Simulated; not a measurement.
Phonon-limited resistivity of TiOs (Pm-3m) against temperature in μΩ·cm, PBEsol, DFPT electron-phonon coupling, linearised Boltzmann equation run with an electronic-structure code, harmonic crystal at a fixed cell.

```tsv
T	ρ
50 K	0.090
77 K	0.35
100 K	0.66
150 K	?
200 K	2.3
250 K	3.1
273 K	?
300 K	?
350 K	4.7
400 K	5.5
500 K	7.0
600 K	8.5
800 K	11.5
```

Problem. Complete the blanks.

Solution. 
- 150 K, ρ: 1.48
- 273 K, ρ: 3.5
- 300 K, ρ: 3.9

A metal at this level (no band gap). Only scattering by harmonic phonons is included (no impurities, grain boundaries, electron-electron scattering or thermal expansion). Spin-orbit coupling is left out, which matters with elements this heavy. Halving the electron mesh (28x28x28) moves the resistivity by up to 11 %. Smearing 0.20 eV; phonons on a 5x5x5 q mesh, which this run doesn't test and which matters most at low temperature.

Formula and space group known from diffraction (Crystallography Open Database), not checked to be the room-temperature form: TiOs (Pm-3m).
